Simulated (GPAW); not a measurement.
Input and output of a self-consistent single point for CsCl (Pm-3m, 2 atoms in the cell) (GPAW).

Computed with PBE, GPAW PAW datasets PBE (gpaw-data 1.0.1) (plane waves; GPAW 25.7.0).

```xyz
2
Lattice="4.1358 0.0000 0.0000 0.0000 4.1358 0.0000 0.0000 0.0000 4.1358" Properties=species:S:1:pos:R:3 pbc="T T T"
Cs     0.0000     0.0000     0.0000
Cl     2.0679     2.0679     2.0679
```

Reference input (self-consistent single point, DFT PBE, plane waves, GPAW PAW datasets PBE (gpaw-data 1.0.1)): mode = pw; ecut = 600 eV; xc = PBE; kpts = 6 6 6; mesh shift (steps) = 0 0 0; occupations.name = fixed-uniform; nbands = -8; convergence.bands = -6; symmetry.symmorphic = false; symmetry.tolerance = 0.0005; maxiter = 120. This run's input differs from it in these lines:

```diff
@@ -12,3 +12,3 @@
 
-calc = GPAW(mode={'name': 'pw', 'ecut': 600},
+calc = GPAW(mode={'name': 'pw', 'ecut': 1050},
             xc='PBE',
```

The program printed (abridged):

```
     iter     time        total  log10-change:
                         energy   eigst   dens
iter:   1 --:--:--    -6.948111   +1.55
iter:   2 --:--:--    -6.865119   +0.07  -1.20
iter:   3 --:--:--    -6.523199   -0.81  -1.24
iter:   4 --:--:--    -6.527482   -1.41  -1.54
iter:   5 --:--:--    -6.503765   -2.16  -1.58
iter:   6 --:--:--    -6.501254   -3.02  -2.13
iter:   7 --:--:--    -6.502205c  -3.70  -2.21
iter:   8 --:--:--    -6.501842c  -4.37  -2.66
iter:   9 --:--:--    -6.501758c  -5.14  -2.87
iter:  10 --:--:--    -6.501787c  -5.35  -2.86
iter:  11 --:--:--    -6.501788c  -5.62  -3.26
iter:  12 --:--:--    -6.501788c  -7.01  -4.28c
iter:  13 --:--:--    -6.501788c  -8.10c -4.25c
Converged after 13 iterations.

Dipole moment: (-0.000000, -0.000000, -0.000000) |e|*Ang

Energy contributions relative to reference atoms: (reference = -224355.025882)

Kinetic:         +7.392353
Potential:       -6.749172
External:        +0.000000
XC:              -7.183418
Entropy (-ST):   +0.000000
Local:           +0.038449
SIC:             +0.000000
--------------------------
Free energy:     -6.501788
Extrapolated:    -6.501788

Showing only first 2 kpts
 Kpt  Band  Eigenvalues  Occupancy
  0     6      2.25674    2.00000
  0     7      2.25674    2.00000
  0     8      7.48294    0.00000
  0     9      7.66107    0.00000

  1     6      2.20241    2.00000
  1     7      2.20241    2.00000
  1     8      7.84348    0.00000
  1     9      8.08129    0.00000

Fermi level: 4.86984

Gap: 5.226 eV
Transition (v -> c):
  (s=0, k=0, n=7, [0.00, 0.00, 0.00]) -> (s=0, k=0, n=8, [0.00, 0.00, 0.00])
No difference between direct/indirect transitions
Energy (eV): -6.501788

Forces in eV/Ang:
  0 Cs    0.00000    0.00000    0.00000
  1 Cl   -0.00000   -0.00000   -0.00000

Stress tensor:
    -0.005522     0.000000     0.000000
     0.000000    -0.005522     0.000000
     0.000000     0.000000    -0.005522
Stress (GPa, Voigt): [-0.8847 -0.8847 -0.8847  0.      0.      0.    ]
```

The run converged in 13 iterations. GPAW prints stress with tension positive. Against the reference run the free energy goes down by 4.5 meV/atom, the pressure hardly changes (0.84 to 0.88 GPa) and the gap on the mesh hardly changes (5.227 to 5.226 eV).

The starting cell comes from a database of computed structures (which also holds hypothetical and non-ambient phases and stackings), without a prior relaxation at this level. Its lattice was rescaled by a random factor within 2.5 % of one.
